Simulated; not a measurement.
A computed series for Si: response to strain

Base system: Si in the diamond structure (space group Fd-3m, No. 227; a = 5.4443 Å). Axes: x, y, z lie along the cube axes.

Strains are applied to the cell and any free atomic positions relax; under biaxial strain the out-of-plane vector relaxes too.

All numbers come from r2SCAN (PAW; 500 eV plane waves; without spin-orbit coupling).

Notes on the quantities. pressure: mean of the normal stresses, compression positive.

```json
[
 {"case": "base", "ratio −ε⊥/ε∥": "–", "pressure": "0.00 GPa", "gap character": "indirect, Γ → Γ–X (87 % along)"},
 {"case": "biaxial strain −2.33 %, plane normal [001], relaxed out of plane", "ratio −ε⊥/ε∥": "0.73", "pressure": "3.07 GPa", "gap character": "indirect, Γ → Γ–X (87 % along)"},
 {"case": "biaxial strain −1.11 %, plane normal [001], relaxed out of plane", "ratio −ε⊥/ε∥": "0.73", "pressure": "1.41 GPa", "gap character": "indirect, Γ → Γ–X (87 % along)"},
 {"case": "biaxial strain +2.73 %, plane normal [110], relaxed out of plane", "ratio −ε⊥/ε∥": "0.41", "pressure": "-3.76 GPa", "gap character": "indirect, Γ → Γ–T (80 % along)"},
 {"case": "biaxial strain −1.13 %, plane normal [111], relaxed out of plane", "ratio −ε⊥/ε∥": "0.43", "pressure": "1.80 GPa", "gap character": "indirect, Γ → F–Γ (13 % along)"},
 {"case": "tensor shear ε_xz = −0.80 %", "ratio −ε⊥/ε∥": "–", "pressure": "0.00 GPa", "gap character": "indirect, Γ → k = (0.400, 0, 0.400) in the run's primitive reciprocal basis"}
]
```

A biaxial case was relaxed in a doubled cell and then solved in the primitive one. Stability against distortions was not tested. Labels are those of the standard path for the cell's own space group. Band edges are the extreme levels among the sampled k-points (in the shear case a point of the 10 × 10 × 10 mesh), so small shifts of their position between cases are not resolved.
